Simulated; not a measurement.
# Effective masses and thermopower of ZnSe under load (space group P6_3mc)

Input:

```
CELL_PARAMETERS angstrom
      3.81568     0.00000     0.00000
     -1.90784     3.30448     0.00000
      0.00000     0.00000     6.30354
ATOMIC_POSITIONS crystal
  Zn 0.33333 0.66667 0.00140
  Zn 0.66667 0.33333 0.50140
  Se 0.33333 0.66667 0.37360
  Se 0.66667 0.33333 0.87360
```

The numbers are results of PBEsol with spin-orbit coupling, rigid bands (plane waves, PAW), not measurements. Condition of this run: hydrostatic pressure 10 GPa (the target of the relaxation). Cell: cell and atoms relaxed with PBEsol, then loaded as said.

| Property | Result |
|---|---|
| band gap | 1.64 eV |
| electron conductivity mass (300 K, dilute) | 0.133 (x), 0.133 (y), 0.112 (z) mₑ |
| hole conductivity mass (300 K, dilute) | 0.49 (x), 0.49 (y), 1.23 (z) mₑ |
| effective density of states N_c (300 K) | 1.1e18 cm⁻³ |
| effective density of states N_v (300 K) | 1.0e19 cm⁻³ |
| density-of-states mass, electrons | 0.121 mₑ |
| density-of-states mass, holes | 0.55 mₑ |
| Seebeck coefficient, n-type 1e19 cm⁻³, 300 K | -77 μV/K |
| Seebeck coefficient, p-type 1e19 cm⁻³, 300 K | 249 μV/K |
| best p-type power factor at 300 K for τ = 10 fs (best axis; densities from 1e16 to 1e21 cm⁻³ tried, whether or not they can be reached) | 4.9 μW/(cm·K²) at 3e20 cm⁻³ |

Rigid bands; masses and Seebeck coefficients take one relaxation time τ for all states and one kind of carrier; polarons and phonon drag are left out.

ZnSe under load (space group P6_3mc) is not the form stable at room temperature and pressure; it is a metastable, high-pressure, high- or low-temperature or hypothetical form.
